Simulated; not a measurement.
Structure of liquid or glassy (it is in mid-quench) Si24O51Mo (periodic cell): The frame is taken from the quench, at a set temperature of 2537 K (mean kinetic temperature of the ramp that ends there 2740 K), run with the CHGNet potential and a short-range wall. O atoms were pushed apart under 1.9 Å during the dynamics, to hinder bonds among them. The volume is set by the preparation, not predicted. It is a model cell: composition and starting density were chosen by hand, and all elements were melted together. The stretch lasted under a few ps.

```
MoO51Si24
1.0
   10.45868     0.00000     0.00000
    0.00000    10.45868     0.00000
    0.00000     0.00000    10.45868
Si O Mo
24 51 1
Direct
  0.30726   0.42838   0.57423
  0.60916   0.11429   0.29321
  0.65032   0.96012   0.75163
  0.41932   0.07688   0.88797
  0.21392   0.20718   0.74816
  0.40627   0.64936   0.80005
  0.33570   0.81741   0.04415
  0.04587   0.87377   0.88030
  0.51965   0.86641   0.22946
  0.15368   0.39583   0.94394
  0.36107   0.22872   0.36981
  0.06495   0.59583   0.51313
  0.14073   0.07915   0.51623
  0.69572   0.91830   0.46758
  0.69520   0.50070   0.11693
  0.94983   0.97621   0.34559
  0.09442   0.79430   0.17862
  0.44685   0.33124   0.07167
  0.95779   0.61413   0.80103
  0.68177   0.66485   0.87586
  0.92110   0.32881   0.05636
  0.21473   0.84333   0.64468
  0.84486   0.11624   0.87267
  0.81019   0.13580   0.14844
  0.85990   0.01706   0.22858
  0.77961   0.05942   0.74469
  0.12584   0.80805   0.02361
  0.98040   0.60143   0.63413
  0.31701   0.32018   0.68511
  0.92698   0.77069   0.82377
  0.33589   0.54829   0.69565
  0.83942   0.86383   0.39431
  0.47440   0.76562   0.11177
  0.30370   0.40988   0.01055
  0.87736   0.27368   0.90801
  0.07147   0.37545   0.06717
  0.53112   0.04500   0.77713
  0.95092   0.56914   0.43045
  0.23210   0.75125   0.22457
  0.25163   0.96958   0.56750
  0.00169   0.03035   0.47481
  0.66224   0.63556   0.02758
  0.47346   0.12659   0.41602
  0.68047   0.05822   0.43890
  0.18856   0.48671   0.51013
  0.20885   0.19153   0.42288
  0.37887   0.95403   0.97562
  0.12552   0.30333   0.83009
  0.93943   0.21691   0.16569
  0.71827   0.20867   0.24026
  0.65655   0.90959   0.60715
  0.95522   0.70351   0.22275
  0.38006   0.38486   0.44389
  0.15627   0.74309   0.53844
  0.47276   0.21722   0.94450
  0.80421   0.57423   0.82959
  0.65822   0.83401   0.85369
  0.37418   0.90473   0.24265
  0.07265   0.54780   0.87465
  0.57124   0.41323   0.08764
  0.72879   0.68439   0.51016
  0.75776   0.11574   0.01243
  0.61871   0.84844   0.35638
  0.84977   0.46602   0.07540
  0.10342   0.87477   0.74064
  0.08746   0.13463   0.65774
  0.35800   0.27666   0.22610
  0.30202   0.08332   0.78215
  0.34082   0.70847   0.94242
  0.99384   0.02319   0.90839
  0.34562   0.78169   0.70331
  0.66824   0.57630   0.26068
  0.57753   0.01279   0.18771
  0.54773   0.63487   0.80454
  0.07009   0.92003   0.27142
  0.81243   0.66234   0.34794
```

All values below come from PBE, scalar-relativistic without spin-orbit coupling (plane waves to 420 eV, PAW). Sampling: the zone centre alone; Fermi-Dirac width 0.1 eV; no spin polarisation.

Q: What static pressure (without the ions' kinetic part) does the frame have on this sampling and cutoff?

A: -1.48 GPa

Q: Give the DFT forces beside those of the CHGNet potential, and the mean absolute difference of the components.

A: 
```json
[
 {"atom": "Si1", "Fx": "2.58", "Fy": "1.39", "Fz": "2.73", "Fx CHGNet": "2.59", "Fy CHGNet": "1.11", "Fz CHGNet": "2.85"},
 {"atom": "Si2", "Fx": "-1.60", "Fy": "-1.27", "Fz": "7.63", "Fx CHGNet": "-0.65", "Fy CHGNet": "-0.91", "Fz CHGNet": "7.32"},
 {"atom": "Si3", "Fx": "1.94", "Fy": "-3.02", "Fz": "0.52", "Fx CHGNet": "1.99", "Fy CHGNet": "-2.89", "Fz CHGNet": "0.60"},
 {"atom": "Si4", "Fx": "0.79", "Fy": "-0.91", "Fz": "-1.38", "Fx CHGNet": "0.83", "Fy CHGNet": "-0.59", "Fz CHGNet": "-1.57"},
 {"atom": "Si5", "Fx": "-0.64", "Fy": "-0.12", "Fz": "-4.16", "Fx CHGNet": "-0.80", "Fy CHGNet": "-0.37", "Fz CHGNet": "-3.72"},
 {"atom": "Si6", "Fx": "-9.20", "Fy": "3.31", "Fz": "-3.32", "Fx CHGNet": "-9.16", "Fy CHGNet": "3.17", "Fz CHGNet": "-2.89"},
 {"atom": "Si7", "Fx": "1.91", "Fy": "0.06", "Fz": "4.47", "Fx CHGNet": "1.58", "Fy CHGNet": "0.55", "Fz CHGNet": "3.46"},
 {"atom": "Si8", "Fx": "-2.97", "Fy": "-0.47", "Fz": "0.23", "Fx CHGNet": "-3.06", "Fy CHGNet": "-0.48", "Fz CHGNet": "0.42"},
 {"atom": "Si9", "Fx": "-1.48", "Fy": "-0.19", "Fz": "0.00", "Fx CHGNet": "0.89", "Fy CHGNet": "-0.35", "Fz CHGNet": "-0.06"},
 {"atom": "Si10", "Fx": "2.12", "Fy": "4.84", "Fz": "0.73", "Fx CHGNet": "2.16", "Fy CHGNet": "4.60", "Fz CHGNet": "0.88"},
 {"atom": "Si11", "Fx": "-0.98", "Fy": "2.04", "Fz": "3.60", "Fx CHGNet": "-1.02", "Fy CHGNet": "2.30", "Fz CHGNet": "3.40"},
 {"atom": "Si12", "Fx": "9.00", "Fy": "2.60", "Fz": "4.09", "Fx CHGNet": "8.31", "Fy CHGNet": "2.29", "Fz CHGNet": "3.58"},
 {"atom": "Si13", "Fx": "2.85", "Fy": "0.50", "Fz": "2.35", "Fx CHGNet": "2.73", "Fy CHGNet": "0.73", "Fz CHGNet": "2.49"},
 {"atom": "Si14", "Fx": "2.02", "Fy": "-4.21", "Fz": "-2.26", "Fx CHGNet": "2.24", "Fy CHGNet": "-3.72", "Fz CHGNet": "-2.19"},
 {"atom": "Si15", "Fx": "0.41", "Fy": "5.09", "Fz": "-0.74", "Fx CHGNet": "0.75", "Fy CHGNet": "4.73", "Fz CHGNet": "-0.30"},
 {"atom": "Si16", "Fx": "-1.42", "Fy": "-3.13", "Fz": "-1.69", "Fx CHGNet": "-1.94", "Fy CHGNet": "-2.95", "Fz CHGNet": "-1.69"},
 {"atom": "Si17", "Fx": "-1.47", "Fy": "-1.09", "Fz": "3.19", "Fx CHGNet": "-3.19", "Fy CHGNet": "-0.83", "Fz CHGNet": "3.04"},
 {"atom": "Si18", "Fx": "-6.77", "Fy": "-2.18", "Fz": "-1.25", "Fx CHGNet": "-6.51", "Fy CHGNet": "-1.95", "Fz CHGNet": "-1.46"},
 {"atom": "Si19", "Fx": "-1.38", "Fy": "0.97", "Fz": "-3.38", "Fx CHGNet": "-1.12", "Fy CHGNet": "1.00", "Fz CHGNet": "-3.47"},
 {"atom": "Si20", "Fx": "0.63", "Fy": "2.51", "Fz": "-0.06", "Fx CHGNet": "0.63", "Fy CHGNet": "2.51", "Fz CHGNet": "0.17"},
 {"atom": "Si21", "Fx": "2.73", "Fy": "0.47", "Fz": "-1.59", "Fx CHGNet": "2.42", "Fy CHGNet": "0.15", "Fz CHGNet": "-1.23"},
 {"atom": "Si22", "Fx": "2.64", "Fy": "-3.51", "Fz": "-2.10", "Fx CHGNet": "2.04", "Fy CHGNet": "-2.89", "Fz CHGNet": "-1.67"},
 {"atom": "Si23", "Fx": "2.88", "Fy": "0.24", "Fz": "2.65", "Fx CHGNet": "2.72", "Fy CHGNet": "0.25", "Fz CHGNet": "2.68"},
 {"atom": "Si24", "Fx": "2.75", "Fy": "-2.47", "Fz": "1.69", "Fx CHGNet": "2.88", "Fy CHGNet": "-1.81", "Fz CHGNet": "1.57"},
 {"atom": "O25", "Fx": "-0.78", "Fy": "-0.60", "Fz": "-0.29", "Fx CHGNet": "-0.79", "Fy CHGNet": "-0.62", "Fz CHGNet": "-0.27"},
 {"atom": "O26", "Fx": "0.02", "Fy": "0.38", "Fz": "1.75", "Fx CHGNet": "0.02", "Fy CHGNet": "0.28", "Fz CHGNet": "1.71"},
 {"atom": "O27", "Fx": "-1.25", "Fy": "2.30", "Fz": "-3.29", "Fx CHGNet": "-1.36", "Fy CHGNet": "2.13", "Fz CHGNet": "-2.85"},
 {"atom": "O28", "Fx": "-1.81", "Fy": "-0.33", "Fz": "7.23", "Fx CHGNet": "-1.69", "Fy CHGNet": "-0.31", "Fz CHGNet": "7.90"},
 {"atom": "O29", "Fx": "-1.80", "Fy": "-3.39", "Fz": "0.30", "Fx CHGNet": "-1.67", "Fy CHGNet": "-3.25", "Fz CHGNet": "0.10"},
 {"atom": "O30", "Fx": "1.77", "Fy": "0.31", "Fz": "2.73", "Fx CHGNet": "1.60", "Fy CHGNet": "0.16", "Fz CHGNet": "3.04"},
 {"atom": "O31", "Fx": "1.19", "Fy": "-0.60", "Fz": "0.44", "Fx CHGNet": "1.44", "Fy CHGNet": "-0.47", "Fz CHGNet": "0.35"},
 {"atom": "O32", "Fx": "0.90", "Fy": "-0.18", "Fz": "1.70", "Fx CHGNet": "0.97", "Fy CHGNet": "0.35", "Fz CHGNet": "1.93"},
 {"atom": "O33", "Fx": "2.59", "Fy": "0.13", "Fz": "0.84", "Fx CHGNet": "2.40", "Fy CHGNet": "0.74", "Fz CHGNet": "1.47"},
 {"atom": "O34", "Fx": "1.24", "Fy": "-0.99", "Fz": "-0.60", "Fx CHGNet": "1.22", "Fy CHGNet": "-1.01", "Fz CHGNet": "-0.66"},
 {"atom": "O35", "Fx": "0.74", "Fy": "-0.59", "Fz": "-0.04", "Fx CHGNet": "0.83", "Fy CHGNet": "-0.63", "Fz CHGNet": "-0.01"},
 {"atom": "O36", "Fx": "-1.20", "Fy": "-0.28", "Fz": "0.32", "Fx CHGNet": "-1.17", "Fy CHGNet": "-0.22", "Fz CHGNet": "0.31"},
 {"atom": "O37", "Fx": "-1.60", "Fy": "0.98", "Fz": "1.86", "Fx CHGNet": "-1.57", "Fy CHGNet": "0.96", "Fz CHGNet": "1.86"},
 {"atom": "O38", "Fx": "-4.90", "Fy": "-0.77", "Fz": "-6.43", "Fx CHGNet": "-3.51", "Fy CHGNet": "-1.35", "Fz CHGNet": "-6.24"},
 {"atom": "O39", "Fx": "0.44", "Fy": "-1.58", "Fz": "-2.21", "Fx CHGNet": "1.67", "Fy CHGNet": "-1.64", "Fz CHGNet": "-1.99"},
 {"atom": "O40", "Fx": "-1.29", "Fy": "2.62", "Fz": "-2.45", "Fx CHGNet": "-1.20", "Fy CHGNet": "2.29", "Fz CHGNet": "-2.67"},
 {"atom": "O41", "Fx": "-0.70", "Fy": "0.92", "Fz": "-0.11", "Fx CHGNet": "-0.63", "Fy CHGNet": "0.76", "Fz CHGNet": "-0.20"},
 {"atom": "O42", "Fx": "1.21", "Fy": "-1.82", "Fz": "0.26", "Fx CHGNet": "1.12", "Fy CHGNet": "-1.53", "Fz CHGNet": "0.00"},
 {"atom": "O43", "Fx": "0.33", "Fy": "1.88", "Fz": "-3.67", "Fx CHGNet": "-0.26", "Fy CHGNet": "1.93", "Fz CHGNet": "-3.52"},
 {"atom": "O44", "Fx": "0.68", "Fy": "6.03", "Fz": "-3.67", "Fx CHGNet": "0.75", "Fy CHGNet": "6.11", "Fz CHGNet": "-3.82"},
 {"atom": "O45", "Fx": "-5.63", "Fy": "2.40", "Fz": "-1.25", "Fx CHGNet": "-6.16", "Fy CHGNet": "2.91", "Fz CHGNet": "-1.25"},
 {"atom": "O46", "Fx": "0.85", "Fy": "-1.33", "Fz": "0.10", "Fx CHGNet": "0.83", "Fy CHGNet": "-1.63", "Fz CHGNet": "0.11"},
 {"atom": "O47", "Fx": "-0.44", "Fy": "1.14", "Fz": "0.03", "Fx CHGNet": "-0.42", "Fy CHGNet": "1.12", "Fz CHGNet": "0.46"},
 {"atom": "O48", "Fx": "0.14", "Fy": "-1.36", "Fz": "0.16", "Fx CHGNet": "0.27", "Fy CHGNet": "-1.36", "Fz CHGNet": "-0.01"},
 {"atom": "O49", "Fx": "-0.34", "Fy": "2.16", "Fz": "-1.64", "Fx CHGNet": "-0.26", "Fy CHGNet": "2.10", "Fz CHGNet": "-1.69"},
 {"atom": "O50", "Fx": "-3.55", "Fy": "2.99", "Fz": "1.41", "Fx CHGNet": "-3.75", "Fy CHGNet": "2.65", "Fz CHGNet": "1.58"},
 {"atom": "O51", "Fx": "-0.79", "Fy": "-1.44", "Fz": "3.15", "Fx CHGNet": "-0.76", "Fy CHGNet": "-1.75", "Fz CHGNet": "3.21"},
 {"atom": "O52", "Fx": "-0.05", "Fy": "1.03", "Fz": "-0.59", "Fx CHGNet": "1.41", "Fy CHGNet": "1.32", "Fz CHGNet": "-1.08"},
 {"atom": "O53", "Fx": "1.11", "Fy": "-2.60", "Fz": "-0.27", "Fx CHGNet": "1.51", "Fy CHGNet": "-2.59", "Fz CHGNet": "0.04"},
 {"atom": "O54", "Fx": "-1.87", "Fy": "-2.32", "Fz": "-1.41", "Fx CHGNet": "-1.60", "Fy CHGNet": "-2.37", "Fz CHGNet": "-1.55"},
 {"atom": "O55", "Fx": "-0.94", "Fy": "0.69", "Fz": "2.93", "Fx CHGNet": "-1.05", "Fy CHGNet": "0.30", "Fz CHGNet": "2.82"},
 {"atom": "O56", "Fx": "-0.53", "Fy": "0.23", "Fz": "-0.32", "Fx CHGNet": "-0.57", "Fy CHGNet": "0.35", "Fz CHGNet": "-0.40"},
 {"atom": "O57", "Fx": "1.25", "Fy": "-0.10", "Fz": "-0.51", "Fx CHGNet": "1.50", "Fy CHGNet": "-0.26", "Fz CHGNet": "-0.53"},
 {"atom": "O58", "Fx": "-1.56", "Fy": "2.30", "Fz": "1.15", "Fx CHGNet": "-2.71", "Fy CHGNet": "1.85", "Fz CHGNet": "0.90"},
 {"atom": "O59", "Fx": "1.50", "Fy": "-2.19", "Fz": "1.45", "Fx CHGNet": "1.30", "Fy CHGNet": "-1.99", "Fz CHGNet": "1.29"},
 {"atom": "O60", "Fx": "0.44", "Fy": "-0.77", "Fz": "0.26", "Fx CHGNet": "0.65", "Fy CHGNet": "-0.65", "Fz CHGNet": "0.32"},
 {"atom": "O61", "Fx": "2.50", "Fy": "-0.98", "Fz": "-4.81", "Fx CHGNet": "1.94", "Fy CHGNet": "-0.51", "Fz CHGNet": "-4.45"},
 {"atom": "O62", "Fx": "-0.98", "Fy": "-2.01", "Fz": "-3.50", "Fx CHGNet": "-0.92", "Fy CHGNet": "-2.22", "Fz CHGNet": "-3.47"},
 {"atom": "O63", "Fx": "-3.13", "Fy": "-2.66", "Fz": "-3.08", "Fx CHGNet": "-3.90", "Fy CHGNet": "-3.04", "Fz CHGNet": "-3.09"},
 {"atom": "O64", "Fx": "-3.39", "Fy": "-0.67", "Fz": "1.62", "Fx CHGNet": "-3.56", "Fy CHGNet": "-0.47", "Fz CHGNet": "1.55"},
 {"atom": "O65", "Fx": "0.87", "Fy": "0.90", "Fz": "1.60", "Fx CHGNet": "1.58", "Fy CHGNet": "0.93", "Fz CHGNet": "1.11"},
 {"atom": "O66", "Fx": "3.18", "Fy": "2.29", "Fz": "0.47", "Fx CHGNet": "3.41", "Fy CHGNet": "2.55", "Fz CHGNet": "0.63"},
 {"atom": "O67", "Fx": "2.57", "Fy": "0.68", "Fz": "-5.10", "Fx CHGNet": "2.24", "Fy CHGNet": "0.22", "Fz CHGNet": "-4.75"},
 {"atom": "O68", "Fx": "-0.77", "Fy": "1.80", "Fz": "1.98", "Fx CHGNet": "-0.94", "Fy CHGNet": "2.06", "Fz CHGNet": "1.91"},
 {"atom": "O69", "Fx": "-0.09", "Fy": "-3.40", "Fz": "-3.97", "Fx CHGNet": "-0.01", "Fy CHGNet": "-3.73", "Fz CHGNet": "-4.11"},
 {"atom": "O70", "Fx": "-2.23", "Fy": "0.20", "Fz": "-0.03", "Fx CHGNet": "-2.32", "Fy CHGNet": "0.17", "Fz CHGNet": "0.01"},
 {"atom": "O71", "Fx": "0.92", "Fy": "-0.27", "Fz": "1.67", "Fx CHGNet": "0.94", "Fy CHGNet": "-0.42", "Fz CHGNet": "1.65"},
 {"atom": "O72", "Fx": "2.85", "Fy": "-1.25", "Fz": "-0.51", "Fx CHGNet": "1.98", "Fy CHGNet": "-1.41", "Fz CHGNet": "-0.99"},
 {"atom": "O73", "Fx": "0.51", "Fy": "-0.34", "Fz": "-1.51", "Fx CHGNet": "-0.13", "Fy CHGNet": "-1.06", "Fz CHGNet": "-1.70"},
 {"atom": "O74", "Fx": "4.64", "Fy": "-1.86", "Fz": "-0.09", "Fx CHGNet": "4.43", "Fy CHGNet": "-1.98", "Fz CHGNet": "-0.16"},
 {"atom": "O75", "Fx": "0.57", "Fy": "-0.08", "Fz": "-0.96", "Fx CHGNet": "0.96", "Fy CHGNet": "-0.30", "Fz CHGNet": "-1.26"},
 {"atom": "Mo76", "Fx": "-0.74", "Fy": "0.97", "Fz": "4.92", "Fx CHGNet": "-1.36", "Fy CHGNet": "0.87", "Fz CHGNet": "4.27"}
]
```
(forces in eV/Å)
Mean absolute difference 0.257 eV/Å against an r.m.s. DFT component of 2.41 eV/Å.
